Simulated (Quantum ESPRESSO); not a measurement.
Output of a Quantum ESPRESSO run (abridged):

```
     Message from routine setup:
     using ibrav=0 with symmetry is DISCOURAGED, use correct ibrav instead
     G-vector sticks info
     --------------------
     sticks:   dense  smooth     PW     G-vecs:    dense   smooth      PW
     Sum        5651    4495   1277               166869   119139   17913

     bravais-lattice index     =            0
     lattice parameter (alat)  =      18.8854  a.u.
     unit-cell volume          =    3490.6615 (a.u.)^3
     number of atoms/cell      =           39
     number of atomic types    =            3
     number of electrons       =       156.00
     number of Kohn-Sham states=           94
     kinetic-energy cutoff     =      40.0000  Ry
     charge density cutoff     =     200.0000  Ry
     scf convergence threshold =      1.0E-10
     mixing beta               =       0.3000
     number of iterations used =            8  plain     mixing
     Exchange-correlation= SLA  PW   PSX  PSC
                           (   1   4  10   8   0   0   0)

     crystal axes: (cart. coord. in units of alat)
               a(1) = (  -0.290081   0.597366   0.747668 )
               a(2) = (   0.290081  -0.597366   0.747668 )
               a(3) = (   0.290081   0.597366  -0.747668 )

     reciprocal axes: (cart. coord. in units 2 pi/alat)
               b(1) = (  0.000000  0.837008  0.668746 )
               b(2) = (  1.723657  0.000000  0.668746 )
               b(3) = (  1.723657  0.837008  0.000000 )

     ./ba_pbesol_v1.uspp.F.UPF
     Pseudo is Ultrasoft + core correction, Zval = 10.0
     Using radial grid of  907 points,  7 beta functions with:
     Q(r) pseudized with  6 coefficients,  rinner =    1.700   1.700   1.700
                                                       1.700   1.700   1.700
                                                       1.700

     ./mg_pbesol_v1.4.uspp.F.UPF
     Pseudo is Ultrasoft, Zval = 10.0
   [... lines left out ...]
        37        H      tau(  37) = (  0.5866800  0.0866800  0.5000000  )
        38        H      tau(  38) = (  0.1287300  0.6287300  0.5000000  )
        39        H      tau(  39) = (  0.8712700  0.3712700  0.5000000  )

     number of k points=     8  Fermi-Dirac smearing, width (Ry)=  0.0015
                       cart. coord. in units 2pi/alat
        k(    1) = (   0.0000000   0.0000000   0.0000000), wk =   0.0740741
        k(    2) = (   0.5745525   0.2790026   0.0000000), wk =   0.2962963
        k(    3) = (   0.5745525   0.0000000   0.2229154), wk =   0.2962963
        k(    4) = (   1.1491049   0.2790026   0.2229154), wk =   0.5925926
        k(    5) = (  -0.0000000  -0.2790026   0.2229154), wk =   0.2962963
        k(    6) = (  -0.0000000  -0.0000000   0.4458309), wk =   0.1481481
        k(    7) = (  -0.0000000   0.5580052  -0.0000000), wk =   0.1481481
        k(    8) = (  -1.1491049  -0.0000000  -0.0000000), wk =   0.1481481

     Dense  grid:   166869 G-vectors     FFT dimensions: (  90,  90,  90)

     Smooth grid:   119139 G-vectors     FFT dimensions: (  80,  80,  80)

     Initial potential from superposition of free atoms

     starting charge     153.8153, renormalised to     156.0000

     negative rho (up, down):  5.836E-01 0.000E+00
     Self-consistent Calculation

     iteration #  1     ecut=    40.00 Ry     beta= 0.30
     Davidson diagonalization with overlap

---- Real-time Memory Report at c_bands before calling an iterative solver
          1030 MiB given to the printing process from OS
           381 MiB allocation reported by mallinfo(arena+hblkhd)
------------------
     ethr =  1.00E-02,  avg # of iterations =  4.0

     negative rho (up, down):  5.671E-01 0.000E+00

     total energy              =   -1328.05135795 Ry
     estimated scf accuracy    <       2.19077422 Ry

     iteration #  2     ecut=    40.00 Ry     beta= 0.30
     Davidson diagonalization with overlap

---- Real-time Memory Report at c_bands before calling an iterative solver
          1315 MiB given to the printing process from OS
           418 MiB allocation reported by mallinfo(arena+hblkhd)
------------------
     ethr =  1.40E-03,  avg # of iterations =  1.8

     negative rho (up, down):  5.430E-01 0.000E+00

     total energy              =   -1327.79835229 Ry
   [... lines left out ...]
     estimated scf accuracy    <       0.01564055 Ry

   [... 9 blocks of this kind left out ...]

     iteration # 13     ecut=    40.00 Ry     beta= 0.30
     Davidson diagonalization with overlap

---- Real-time Memory Report at c_bands before calling an iterative solver
          1340 MiB given to the printing process from OS
           447 MiB allocation reported by mallinfo(arena+hblkhd)
------------------
     ethr =  5.50E-13,  avg # of iterations =  2.1

     negative rho (up, down):  5.310E-01 0.000E+00

     total energy              =   -1327.90775909 Ry
     estimated scf accuracy    <          1.2E-10 Ry

     iteration # 14     ecut=    40.00 Ry     beta= 0.30
     Davidson diagonalization with overlap

---- Real-time Memory Report at c_bands before calling an iterative solver
          1340 MiB given to the printing process from OS
           447 MiB allocation reported by mallinfo(arena+hblkhd)
------------------
     ethr =  1.00E-13,  avg # of iterations =  2.0

     negative rho (up, down):  5.310E-01 0.000E+00
     End of self-consistent calculation

          k = 0.0000 0.0000 0.0000 ( 14865 PWs)   bands (ev):

   -69.4351 -69.3151 -69.3110 -69.2090 -69.2090 -69.1755 -69.1755 -36.4122
   -36.4076 -36.3878 -36.3096 -36.2848 -36.2799 -36.2786 -36.2749 -36.2575
   -36.1995 -36.1993 -36.1854 -36.1854 -36.1691 -36.1690 -36.1451 -36.1451
   -36.1258 -36.1258 -36.1239 -36.1239 -21.9171 -21.9042 -21.8841 -21.8750
   -21.5604 -21.5495  -7.4785  -7.3723  -7.2818  -7.2704  -7.2451  -7.2391
    -7.2008  -7.1721  -7.1159  -7.1113  -7.0028  -6.9667  -6.9510  -6.8724
    -6.8205  -6.7951  -6.7666  -6.7433  -1.5385  -0.3696   0.1655   0.5246
     1.0812   1.4209   1.6026   1.7343   1.7565   1.8693   1.8937   2.1934
     2.3769   2.6094   2.8522   2.8577   2.8855   2.9589   3.0713   3.2423
     3.4364   3.5067   3.6087   3.6408   3.9189   4.0439   7.2522   7.7043
     7.7288   8.3937   8.4229   8.4276   8.4438   8.5552   8.5791   8.6670
     8.7094   8.8796   8.9579   8.9730   9.1479   9.1488

     occupation numbers
     1.0000   1.0000   1.0000   1.0000   1.0000   1.0000   1.0000   1.0000
     1.0000   1.0000   1.0000   1.0000   1.0000   1.0000   1.0000   1.0000
     1.0000   1.0000   1.0000   1.0000   1.0000   1.0000   1.0000   1.0000
     1.0000   1.0000   1.0000   1.0000   1.0000   1.0000   1.0000   1.0000
     1.0000   1.0000   1.0000   1.0000   1.0000   1.0000   1.0000   1.0000
     1.0000   1.0000   1.0000   1.0000   1.0000   1.0000   1.0000   1.0000
     1.0000   1.0000   1.0000   1.0000   1.0000   1.0000   1.0000   1.0000
     1.0000   1.0000   1.0000   1.0000   1.0000   1.0000   1.0000   1.0000
     1.0000   1.0000   1.0000   1.0000   1.0000   1.0000   1.0000   1.0000
     1.0000   1.0000   1.0000   1.0000   1.0000   1.0000   0.0000   0.0000
     0.0000   0.0000   0.0000   0.0000   0.0000   0.0000   0.0000   0.0000
     0.0000   0.0000   0.0000   0.0000   0.0000   0.0000

          k = 0.5746 0.2790 0.0000 ( 14920 PWs)   bands (ev):

   -69.4351 -69.3142 -69.3120 -69.2090 -69.2090 -69.1755 -69.1755 -36.4122
   -36.4076 -36.3878 -36.2971 -36.2833 -36.2801 -36.2787 -36.2761 -36.2701
   [... lines left out ...]
     the Fermi energy is     5.9418 ev
!    total energy              =   -1327.90775909 Ry
   [... lines left out ...]

     negative rho (up, down):  5.310E-01 0.000E+00

     Forces acting on atoms (cartesian axes, Ry/au):

     atom    1 type  1   force =     0.00000000   -0.00108301   -0.00126238
     atom    2 type  1   force =     0.00000000    0.00108301    0.00126238
     atom    3 type  1   force =     0.00000000    0.00108301   -0.00126238
     atom    4 type  1   force =    -0.00000000   -0.00108301    0.00126238
     atom    5 type  1   force =     0.00000000    0.00000000   -0.00068313
     atom    6 type  1   force =     0.00000000    0.00000000    0.00068313
   [... 28 lines left out ...]
     atom   35 type  3   force =     0.00000000    0.00000000    0.00435059
     atom   36 type  3   force =    -0.00000000    0.00000000    0.00033150
     atom   37 type  3   force =     0.00000000   -0.00000000   -0.00033150
     atom   38 type  3   force =    -0.00000000    0.00000000    0.00381209
     atom   39 type  3   force =     0.00000000    0.00000000   -0.00381209

     Total force =     0.021439     Total SCF correction =     0.000005

     negative rho (up, down):  5.310E-01 0.000E+00
          total   stress  (Ry/bohr**3)                   (kbar)     P=      -13.95
  -0.00009430  -0.00000000  -0.00000000          -13.87       -0.00       -0.00
   0.00000000  -0.00010044  -0.00000000            0.00      -14.78       -0.00
  -0.00000000  -0.00000000  -0.00008980           -0.00       -0.00      -13.21

   JOB DONE.
```

**Question.** Reconstruct the input of this run.

**Answer.** Other spellings and defaults could give the same log, and not every line can be read from it. The input that was run (DFT, PBEsol, plane waves, GBRV 1.5 ultrasoft (PBESOL) pseudopotentials):

```fortran
&control
 calculation = 'scf',
 prefix = 'Ba6Mg7H26',
 outdir = './work',
 pseudo_dir = './',
 verbosity = 'high',
 tprnfor = .true.,
 tstress = .true.,
/
&system
 ibrav = 0,
 nat = 39,
 ntyp = 3,
 ecutwfc = 40,
 ecutrho = 200,
 occupations = 'smearing',
 smearing = 'fermi-dirac',
 degauss = 0.00147,
/
&electrons
 conv_thr = 1.0d-10,
 mixing_beta = 0.3,
/
ATOMIC_SPECIES
Ba   137.3270  ba_pbesol_v1.uspp.F.UPF
Mg    24.3050  mg_pbesol_v1.4.uspp.F.UPF
H      1.0080  h_pbesol_v1.4.uspp.F.UPF
ATOMIC_POSITIONS crystal
Ba    0.4070400000    0.6475400000    0.7595000000
Ba    0.5929600000    0.3524600000    0.2405000000
Ba    0.8880400000    0.6475400000    0.2405000000
Ba    0.1119600000    0.3524600000    0.7595000000
Ba    0.1438100000    0.1438100000    0.0000000000
Ba    0.8561900000    0.8561900000    0.0000000000
Mg    0.2818900000    0.7818900000    0.5000000000
Mg    0.7181100000    0.2181100000    0.5000000000
Mg    0.7581100000    0.0000000000    0.7581100000
Mg    0.2418900000    0.0000000000    0.2418900000
Mg    0.5000000000    0.2541200000    0.7541200000
Mg    0.5000000000    0.7458800000    0.2458800000
Mg    0.0000000000    0.5000000000    0.5000000000
H     0.3665000000    0.9851100000    0.8420700000
H     0.6335000000    0.0148900000    0.1579300000
H     0.1430400000    0.5244300000    0.1579300000
H     0.8569600000    0.4755700000    0.8420700000
H     0.6335000000    0.4755700000    0.6186100000
H     0.3665000000    0.5244300000    0.3813900000
H     0.8569600000    0.0148900000    0.3813900000
H     0.1430400000    0.9851100000    0.6186100000
H     0.8853300000    0.2498000000    0.1351300000
H     0.1146700000    0.7502000000    0.8648700000
H     0.1146700000    0.2498000000    0.3644700000
H     0.8853300000    0.7502000000    0.6355300000
H     0.6619800000    0.2638800000    0.9258600000
H     0.3380200000    0.7361200000    0.0741400000
H     0.3380200000    0.2638800000    0.6019000000
H     0.6619800000    0.7361200000    0.3981000000
H     0.6480800000    0.8732000000    0.7748800000
H     0.3519200000    0.1268000000    0.2251200000
H     0.0983200000    0.8732000000    0.2251200000
H     0.9016800000    0.1268000000    0.7748800000
H     0.4112100000    0.4112100000    0.0000000000
H     0.5887900000    0.5887900000    0.0000000000
H     0.4133200000    0.9133200000    0.5000000000
H     0.5866800000    0.0866800000    0.5000000000
H     0.1287300000    0.6287300000    0.5000000000
H     0.8712700000    0.3712700000    0.5000000000
K_POINTS automatic
3 3 3  0 0 0
CELL_PARAMETERS angstrom
  -2.8989900000     5.9699150000     7.4719900000
   2.8989900000    -5.9699150000     7.4719900000
   2.8989900000     5.9699150000    -7.4719900000
```

The starting cell comes from a database of computed structures (which also holds hypothetical and non-ambient phases and stackings), without a prior relaxation at this level.
